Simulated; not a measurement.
A periodic model of hydrogenated amorphous silicon nitride (Si30N40H):

```
HN40Si30
1.0
    9.59611    -0.00342     0.24299
   -0.00342     9.12142    -0.06989
    0.24299    -0.06989     9.59006
Si N H
30 40 1
Direct
  0.32671   0.38649   0.37545
  0.92253   0.25916   0.53169
  0.69501   0.07485   0.05043
  0.10203   0.35032   0.20464
  0.69739   0.75506   0.19382
  0.83967   0.17285   0.79835
  0.13352   0.08692   0.72261
  0.39360   0.24023   0.63997
  0.47207   0.57189   0.88793
  0.97868   0.25378   0.00011
  0.47653   0.87337   0.02154
  0.48833   0.61715   0.18963
  0.97747   0.79071   0.27072
  0.75983   0.50964   0.92030
  0.98934   0.46895   0.77447
  0.98481   0.61436   0.06234
  0.52020   0.35821   0.08656
  0.36356   0.83310   0.73566
  0.45056   0.09086   0.24978
  0.88644   0.11918   0.27278
  0.16202   0.10788   0.39713
  0.22740   0.82764   0.53456
  0.26947   0.53671   0.66743
  0.80184   0.82791   0.46424
  0.51296   0.84187   0.41518
  0.25575   0.32464   0.89983
  0.05050   0.55877   0.47338
  0.67884   0.11337   0.50582
  0.60700   0.00642   0.74192
  0.26424   0.82853   0.22899
  0.28190   0.18738   0.77107
  0.88512   0.94308   0.33465
  0.36859   0.64674   0.76653
  0.64272   0.89598   0.08751
  0.92263   0.60963   0.89077
  0.97538   0.43559   0.11854
  0.47818   0.91605   0.84252
  0.85430   0.14161   0.09940
  0.07922   0.14829   0.55728
  0.16437   0.45082   0.79714
  0.11954   0.73924   0.16072
  0.41654   0.39589   0.93984
  0.40749   0.83779   0.56103
  0.86408   0.71848   0.15240
  0.32371   0.19426   0.35314
  0.15962   0.45584   0.34541
  0.55290   0.17985   0.12120
  0.43642   0.68836   0.03129
  0.65158   0.48333   0.06423
  0.94408   0.70181   0.43099
  0.18631   0.91680   0.38233
  0.79601   0.22061   0.39767
  0.00455   0.12698   0.84623
  0.05182   0.18709   0.28598
  0.44011   0.44184   0.23828
  0.19546   0.90916   0.70061
  0.63909   0.56672   0.80826
  0.55949   0.02280   0.37098
  0.40174   0.73791   0.30566
  0.16235   0.26420   0.04261
  0.66637   0.74546   0.37723
  0.70759   0.92979   0.59246
  0.70279   0.08032   0.87211
  0.96459   0.44149   0.59166
  0.35894   0.96515   0.14064
  0.35923   0.40230   0.55780
  0.79511   0.19644   0.63907
  0.86569   0.34933   0.87263
  0.17953   0.64571   0.55964
  0.53736   0.14358   0.63183
  0.65560   0.60037   0.70821
```

Methods: PBE, scalar-relativistic without spin-orbit coupling; r2SCAN, scalar-relativistic without spin-orbit coupling; HSE06, scalar-relativistic without spin-orbit coupling. Neutral PBE cell, which sets geometry, pressure and energy: sampling: a 2×2×2 Γ-centred mesh; Fermi-Dirac width 0.02 eV; collinear spin, started from a total moment of 1 μB. The usual formal charges leave 1 electrons over, so the level spacing at the Fermi energy parts defect or band states and needn't be the band gap. In the spin-polarised cell the level spacing at the Fermi energy can part levels of unlike spin. Exact exchange is cut at the faces of this 9 Å cell, which leaves hybrid gaps a finite-size error.

A CHGNet melt-quench gave the starting glass, which DFT then relaxed. N atoms were pushed apart during the dynamics, to hinder bonds among them. The hot cell started wider than the set density and was brought back towards it in steps. It is the lowest in DFT energy of 2 quenches. It is a model cell: composition and starting density were chosen by hand, and all elements were melted together. No dispersion term was used. Cooling ran many orders faster than in experiment, which tends to leave more defects and strain. Values belong to this one cell and scatter from quench to quench. Volume and shape were free in the relaxation. Cycles of charging lowered its energy after that relaxation.

Q: Give the pressure, the energy against reference phases and the spacing of the highest filled and lowest empty levels.

A: 
```yaml
Pressure on a 2×2×2 Γ-centred mesh: 1.95 GPa
Largest force and stress component on that mesh (the relaxation ran on the zone centre alone): 0.12 eV/Å and 2.4 GPa
Energy relative to beta Si3N4 + H2 gas (lowest mix at this level among the phases computed, not always the ambient ones): 0.328 eV/atom
Level spacing at the Fermi energy on a 2×2×2 Γ-centred mesh (PBE): 0.60 eV
Level spacing at the Fermi energy at the zone centre (PBE): 0.70 eV
Level spacing at the Fermi energy at the zone centre (r2SCAN): 1.20 eV
Level spacing at the Fermi energy at the zone centre (HSE06): 1.88 eV
Distance between the nearest levels spread over more than a fifth of the atoms or a third of the atoms of their main element (six at least) (PBE, zone centre): 2.71 eV
net_moment: 1.00 μB
```

Q: At PBE and the zone centre, how localised are the states just below and above the Fermi level (participation number: the atoms over which a state spreads)?

A: The highest filled state is spread over 12.0 atoms' worth, largest on Si5, with weights by element (charge in smoothed Voronoi cells) N 0.63, Si 0.36, H 0.00. The lowest empty state is spread over 9.3 atoms' worth, largest on Si5, with weights by element (charge in smoothed Voronoi cells) N 0.53, Si 0.47, H 0.00.

At PBE the highest filled and the lowest empty level are both localised (band-tail or defect states), and the nearest spread-out levels lie 2.7 eV apart at the zone centre.

Bonds are counted up to Si-Si 2.60 Å, Si-N 2.12 Å, Si-H 1.70 Å, N-N 1.70 Å, N-H 1.22 Å, H-H 0.90 Å. Two cations that share two anions don't count as bonded, nor two that share one unless they lie closer than Si-Si 2.38 Å.

Added carriers, by the program with PBE, scalar-relativistic without spin-orbit coupling on the zone centre alone. Charged cells keep the cell fixed and stand in a uniform background, with no image correction, at a width of 0.01 eV; where the count is odd the moment is locked at 1 μB, unless the neutral cell bore moments. Each starts from the undistorted neutral geometry alone. PBE's self-interaction favours spread-out carriers, so it can miss traps that a hybrid finds.

Q: What happens at PBE when the cell takes an extra electron and the atoms relax?

A: Relaxation lowers the charged cell by 0.64 eV. The largest moves are N49 0.20 Å, Si5 0.15 Å, H71 0.10 Å, Si14 0.08 Å. No bond crosses its cut-off with a change of over 0.15 Å. Made neutral again at that geometry, the cell lies +0.39 eV from the neutral start.

Q: What happens at PBE when the cell takes a hole and the atoms relax?

A: Relaxation lowers the charged cell by 1.39 eV. The largest moves are Si5 0.75 Å, N32 0.30 Å, N49 0.26 Å, Si14 0.18 Å. Bonds broken: Si5-Si12. Bonds formed: Si5-N32, Si12-N49. Made neutral again at that geometry, the cell lies +1.08 eV from the neutral start.

Ahead of the cycles of charging, a PBE run started with 1 μB on atoms that lack a bond or may hold spare charge kept moments, at no lower energy.
